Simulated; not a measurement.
Starting structure for SiH3 on the 1x1 (10-10) surface of wurtzite AlN (cut with top plane Al + N), one in a 2x1 cell, started at the site 'bridge Al-Al-Al-N (span 3.1 Å)'.

```xyz
36
Lattice="6.2605 0.0000 0.0000 0.0000 5.0182 0.0000 0.0000 0.0000 28.5000" Properties=species:S:1:pos:R:3 pbc="T T T"
Al     1.5651     5.1306     9.9986
Al     4.6954     5.1306     9.9986
N      1.5651     1.8725     9.7801
N      4.6954     1.8725     9.7801
Al     0.0000     2.4583    10.5517
Al     3.1303     2.4583    10.5517
N      0.0000     4.3731    10.6282
N      3.1303     4.3731    10.6282
Al     0.0000     5.0106    12.4874
Al     3.1303     5.0106    12.4874
N      0.0000     1.8946    12.4474
N      3.1303     1.8946    12.4474
Al     1.5651     2.4809    13.3250
Al     4.6954     2.4809    13.3250
N      1.5651     4.3993    13.3470
N      4.6954     4.3993    13.3470
Al     1.5651     4.9900    15.1750
Al     4.6954     4.9900    15.1750
N      1.5651     1.8903    15.1530
N      4.6954     1.8903    15.1530
Al     0.0000     2.5016    16.0126
Al     3.1303     2.5016    16.0126
N      0.0000     4.4037    16.0526
N      3.1303     4.4037    16.0526
Al     0.0000     4.9673    17.9483
Al     3.1303     4.9673    17.9483
N      0.0000     1.8640    17.8718
N      3.1303     1.8640    17.8718
Al     1.5651     2.6215    18.5014
Al     4.6954     2.6215    18.5014
N      1.5651     4.3816    18.7199
N      4.6954     4.3816    18.7199
Si     0.0000     3.4157    20.0799
H      1.4000     3.4157    20.5799
H     -0.7000     4.6281    20.5799
H     -0.7000     2.2032    20.5799
```

The numbers are results of PBE (plane waves to 420 eV, PAW), not measurements.

Set-up: 36 atoms, 8.9 Å thick at the start under the adsorbate (thin: gaps and levels are the slab's own); mesh 3x4x1; 0.01 eV smearing; dipole correction on; 16 atoms held, the rest relaxed; no symmetry held; spin-polarised, no spin-orbit, no U, no dispersion correction. Held atoms (counted from 1): 1, 2, 3, 4, 5, 6, 7, 8, 9, 10, 11, 12, 13, 14, 15, 16.

Task: Which atoms move most when this structure relaxes, how far, and what energy is gained?

Result: the energy falls by 4.08 eV. At the end Si is bonded to one surface N (1.79 Å); the nearest Al is 2.89 Å away. In PBE it is, or lies within 0.03 eV of, the lowest of the starts that converged. Moves over a fifth of the largest (Å, atoms counted from 1):

| atom | Δx | Δy | Δz |
|---|---|---|---|
| H34 | 1.24 | 1.55 | 0.67 |
| H36 | 1.40 | 1.28 | 0.56 |
| Si33 | 1.34 | 1.30 | 0.47 |
| H35 | 1.10 | 1.24 | 0.20 |

Path of the relaxation:

| step | E − E_final (eV) |
|---|---|
| 1 | 4.077 |
| 4 | 1.618 |
| 7 | 1.073 |
| 10 | 0.610 |
| 13 | 0.231 |
| 16 | 0.055 |
| 19 | 0.002 |
| 23 | 0.000 |
